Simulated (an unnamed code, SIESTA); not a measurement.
A SIESTA input for a self-consistent single point of LaS2 (P4/nmm, 6 atoms in the cell) (DFT, GGA PBEsol, numerical atomic orbitals DZP, PseudoDojo PBEsol standard norm-conserving potentials (rewritten from UPF to PSML)):

```
# files in the folder: La.psml S.psml (PseudoDojo PBEsol standard)
SystemName  LaS2
SystemLabel LaS2

NumberOfAtoms                6
NumberOfSpecies              2
%block ChemicalSpeciesLabel
  1 57 La
  2 16 S
%endblock ChemicalSpeciesLabel
LatticeConstant              1.0 Ang
%block LatticeVectors
     3.965413000    0.000000000    0.000000000
     0.000000000    3.965413000    0.000000000
     0.000000000    0.000000000    8.151326000
%endblock LatticeVectors
AtomicCoordinatesFormat      Bohr
%block AtomicCoordinatesAndAtomicSpecies
     0.000000000    3.746772271   11.155875021  1
     3.746772271    0.000000000    4.247898671  1
     0.000000000    3.746772271    5.606511511  2
     3.746772271    0.000000000    9.797262182  2
     0.000000000    0.000000000    0.000000000  2
     3.746772271    3.746772271    0.000000000  2
%endblock AtomicCoordinatesAndAtomicSpecies

XC.functional                GGA
XC.authors                   PBEsol
PAO.BasisSize                DZP
PAO.EnergyShift              0.005 Ry
MeshCutoff                   300 Ry
%block kgrid.MonkhorstPack
    7   0   0  0.0
    0   7   0  0.0
    0   0   4  0.0
%endblock kgrid.MonkhorstPack
OccupationFunction           FD
ElectronicTemperature        1160.45 K

MaxSCFIterations             150
SCF.Mixer.Method             Pulay
SCF.Mixer.Weight             0.2
SCF.Mixer.History            6
SCF.DM.Tolerance             1.0E-04
Diag.ParallelOverK           true
WriteForces                  true
```

Question: Give the unnamed-code input for the same structure, mesh, smearing and functional.

Answer: This is the input that was run; spellings and numerical settings could be chosen otherwise.

Unnamed-code input:
```yaml
crystal:
  lattice:
    - [3.965413, 0.000000, 0.000000]
    - [0.000000, 3.965413, 0.000000]
    - [0.000000, 0.000000, 8.151326]
  atoms:
    - { symbol: La, position_ang: [0.000000, 1.982706, 5.903435] }
    - { symbol: La, position_ang: [1.982706, 0.000000, 2.247891] }
    - { symbol: S, position_ang: [0.000000, 1.982706, 2.966838] }
    - { symbol: S, position_ang: [1.982706, 0.000000, 5.184488] }
    - { symbol: S, position_ang: [0.000000, 0.000000, 0.000000] }
    - { symbol: S, position_ang: [1.982706, 1.982706, 0.000000] }
kpoints:
  mp_grid:
    grid: [7, 7, 4]
hamiltonian:
  xc: pbesol
  pseudopotentials:
    paw: { folder: ./paw }
    kind: paw
scf:
  occupations:
    method: fermi_dirac
    width: 0.1
output:
  forces: true
  eigenvalues: true
  stress: true
```

Basis, cutoffs, solver keys and any potentials are the target program's own. This input uses DFT, PBEsol, plane waves, PAW files made with PBE.

The starting cell comes from a database of computed structures (which also holds hypothetical and non-ambient phases and stackings), without a prior relaxation at this level. For this run, on top of that: lattice scaled by 0.98.
